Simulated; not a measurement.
Start of a relaxation of fcc Cu (1 1 1) on zinc-blende GaSb (1 1 1) (film strained to the substrate, started from cuts of the bulks and a machine-learned relaxation; slabs Ga4Sb4 and Cu15, which can lie off the formulas), prepared with a machine-learned potential:

```
CELL_PARAMETERS angstrom
      4.39298     0.00000     0.03189
      2.19649     3.80443    -0.04790
     -2.37656    -1.69667    24.43283
ATOMIC_POSITIONS crystal
  Ga 0.94922 0.98667 0.03852
  Ga 0.21755 0.47291 0.18673
  Ga 0.58665 0.89753 0.33315
  Ga 0.90208 0.35542 0.47924
  Sb 0.29070 0.34003 0.07629
  Sb 0.55919 0.82701 0.22336
  Sb 0.92775 0.25260 0.37015
  Sb 0.24253 0.70874 0.52014
  Cu 0.87334 0.74796 0.60912
  Cu 0.20734 0.08752 0.61328
  Cu 0.54409 0.41369 0.61301
  Cu 0.56013 0.12684 0.69790
  Cu 0.89082 0.46563 0.69794
  Cu 0.22249 0.79609 0.69804
  Cu 0.23872 0.51358 0.78439
  Cu 0.57096 0.84776 0.78443
  Cu 0.90420 0.18168 0.78442
  Cu 0.91518 0.90251 0.87074
  Cu 0.24814 0.23533 0.87082
  Cu 0.57979 0.57047 0.87093
  Cu 0.59114 0.29235 0.95743
  Cu 0.92955 0.61658 0.95653
  Cu 0.26715 0.95713 0.95795
```

These are PBE (plane waves to 420 eV, PAW) values and carry that method's errors. No spin–orbit coupling; the runs are not spin-polarised. Its k-point mesh 8×8×1, Fermi–Dirac width 0.05 eV.

Held fixed: cell quantities a, b, gamma; free forces relaxed under 0.04 eV/Å.

**Question.** What does it relax into, and how much energy is released?

**Answer.** The energy falls by 0.128 eV, and the end has space group P1.

```
CELL_PARAMETERS angstrom
      4.39234     0.00106     0.08133
      2.19662     3.80422    -0.05783
     -2.10415    -1.91337    24.78157
ATOMIC_POSITIONS crystal
  Ga 0.90631 0.02189 0.03970
  Ga 0.24434 0.45505 0.18921
  Ga 0.58237 0.88471 0.33413
  Ga 0.91531 0.31779 0.48014
  Sb 0.24169 0.38158 0.07901
  Sb 0.57898 0.81257 0.22509
  Sb 0.91681 0.24239 0.37034
  Sb 0.24995 0.67765 0.52005
  Cu 0.90260 0.74037 0.61330
  Cu 0.23493 0.07172 0.61350
  Cu 0.56622 0.40865 0.61384
  Cu 0.56924 0.12979 0.69774
  Cu 0.90334 0.46294 0.69780
  Cu 0.23623 0.79854 0.70039
  Cu 0.23888 0.51823 0.78393
  Cu 0.57330 0.85284 0.78365
  Cu 0.90259 0.18970 0.78389
  Cu 0.90819 0.90924 0.86807
  Cu 0.24192 0.24144 0.86900
  Cu 0.57395 0.57822 0.86968
  Cu 0.57938 0.29699 0.95370
  Cu 0.91047 0.63580 0.95366
  Cu 0.24169 0.96791 0.95469
```
